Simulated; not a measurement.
```
CELL_PARAMETERS angstrom
      2.71911     0.00000     0.00000
      0.00000     2.82388     0.00000
      0.00000     0.00000     4.07463
ATOMIC_POSITIONS crystal
  Al 0.50000 0.50000 0.50000
  Ti 0.00000 0.00000 0.00000
```

No spin polarisation.

Computed with an electronic-structure code, PBE, PAW, cutoff 420 eV, scalar-relativistic without spin-orbit coupling, earlier PAW set. Settings: 20×20×14 k-points, 0.1 eV Fermi–Dirac smearing.

Q: Predict the band gap.

A: Zero.

Q: What stress (xx, yy, zz, yz, xz, xy; compression positive) does the calculation give?

A: (8.4, 2.3, 3.4, 0.0, 0.0, 0.0) GPa.

The cells carry an imposed strain or load. Stability against distortions was not tested. All final runs are without spin polarisation. The cell was made from TiAl (space group P4/mmm, No. 123) by this change: uniaxial strain ε_xx = −3.71 %.
